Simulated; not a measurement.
## By hand: formation energy of AlRu (CsCl type, Pm-3m) from the elements

This concerns the formation energy of AlRu (CsCl type, Pm-3m) from the elements. Reaction: Ru (hcp) + Al (fcc) → AlRu (CsCl type). The sign is products less reactants. The value is per atom of the solid.

AlRu (CsCl type, Pm-3m), 2 atoms in the cell; spin state with PBE: run without spin. Conventional cell: a = 3.0050 Å, b = 3.0050 Å, c = 3.0050 Å, α = 90.00°, β = 90.00°, γ = 90.00°.

Setting: static, neutral cells (PAW) whose structures rest at the PBE level. The program runs with its default PAW set. Other levels take these structures. The lattices are those relaxed with PBE, so at other levels the solids can be strained, which adds to the spread. A dispersion term (D3(BJ), or D4 for r2SCAN) was computed beside these levels and is taken off wherever the name lacks it.

Total energies of the cells in eV, at zero smearing width. They compare only within one column; the weights balance every element.

```
cell              atoms  weight           PBE           LDA
----------------  -----  ------  ------------  ------------
AlRu (CsCl type)      2      +2   -6417.46714   -6272.41343
Ru (hcp)              2      −1  -11757.37694  -11516.51503
Al (fcc)              1      −2    -537.50370    -512.87146
```

PBE: 2 × (-6417.46714) − (-11757.37694) − 2 × (-537.50370) = -2.550 eV; dividing by 4 atoms gives -0.64 eV/atom.

LDA: 2 × (-6272.41343) − (-11516.51503) − 2 × (-512.87146) = -2.569 eV; dividing by 4 atoms gives -0.64 eV/atom.

What follows from the PBE value: A formula unit of AlRu has 2 atoms, so it forms with -0.6375 × 2 = -1.275 eV, or -123.0 kJ/mol at 96.485 kJ/mol per eV.
